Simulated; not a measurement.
Start of a relaxation of fcc Al (1 1 0) on zinc-blende AlAs (1 1 0) (film strained to the substrate, started from cuts of the bulks and a machine-learned relaxation; slabs Al8As8 and Al16, which can lie off the formulas), prepared with a machine-learned potential:

```xyz
32
Lattice="4.0507 0.0000 0.0425 4.0507 5.7286 0.0738 -1.3823 -0.3200 28.1447" Properties=species:S:1:pos:R:3 pbc="T T T"
Al     3.3698    -0.0193     3.1802
Al     5.3845     2.7341     1.1952
Al     3.1643     0.0564     7.1234
Al     5.2503     2.9236     5.1443
Al     3.1223     0.0134    11.1989
Al     5.1688     2.8923     9.1692
Al     3.0786    -0.0335    15.2914
Al     5.1311     2.7567    13.0781
As     3.3530     1.2582     0.9998
As     5.3843     4.2944     3.0615
As     3.2294     1.4892     5.0881
As     5.1875     4.3502     7.1548
As     3.1416     1.4539     9.1772
As     5.1486     4.3132    11.1919
As     3.1026     1.3959    13.2821
As     5.1108     4.2675    15.0768
Al     2.9576     1.8957    18.5309
Al     2.9623     4.7397    18.5407
Al     4.9963     3.2605    17.2993
Al     0.9637     0.5027    17.1873
Al     2.8995     4.7131    21.4177
Al     2.9003     1.8266    21.3480
Al     0.9001     0.4055    20.0049
Al     4.9515     3.2982    20.1075
Al     2.8251     1.8052    24.1596
Al     2.8239     4.6519    24.3149
Al     4.8766     3.2630    22.9306
Al     0.8307     0.3716    22.8520
Al     2.7322     4.7422    27.2431
Al     2.7711     1.9018    26.8877
Al     0.7219     0.3970    25.6861
Al     4.8208     3.3418    25.8140
```

These are PBE (plane waves to 420 eV, PAW) values and carry that method's errors. Scalar-relativistic, without spin–orbit coupling; the runs are not spin-polarised. Its k-point mesh 9×6×1, Fermi–Dirac width 0.05 eV.

Held fixed: cell quantities a, b, gamma; free forces relaxed under 0.04 eV/Å.

**Question.** What does it relax into, and how much energy is released?

**Answer.** The energy falls by 0.763 eV, and the end has space group P1.

```xyz
32
Lattice="4.0510 0.0008 -0.0009 4.0502 5.7266 0.1822 -1.6885 0.4235 28.6070" Properties=species:S:1:pos:R:3 pbc="T T T"
Al     3.2512     0.5281     3.1607
Al     5.2174     3.5126     1.1740
Al     3.2336     0.4222     7.1975
Al     5.2614     3.3420     5.2416
Al     3.2324     0.2968    11.2401
Al     5.2565     3.2315     9.2939
Al     3.2900     0.2013    15.3276
Al     5.2525     3.0716    13.3141
As     3.2036     2.0290     1.1981
As     5.2796     4.8458     3.2664
As     3.2369     1.9132     5.2186
As     5.2587     4.7168     7.3090
As     3.2310     1.7999     9.2626
As     5.2572     4.5963    11.3645
As     3.2247     1.6607    13.3168
As     5.3032     4.4594    15.3577
Al     2.5134     2.4060    18.9659
Al     2.4984     5.2322    19.0093
Al     4.5943     3.7668    17.6498
Al     0.4294     1.0258    17.6039
Al     2.4959     5.1510    21.8892
Al     2.5202     2.2842    21.8273
Al     0.4694     0.9025    20.3936
Al     4.5377     3.7698    20.5043
Al     2.5038     2.1784    24.6287
Al     2.5191     5.0270    24.7494
Al     4.5244     3.6622    23.3286
Al     0.4944     0.7840    23.2342
Al     2.5281     4.9632    27.5302
Al     2.4183     2.0006    27.4908
Al     0.4512     0.7009    26.0788
Al     4.5164     3.5246    26.2160
```
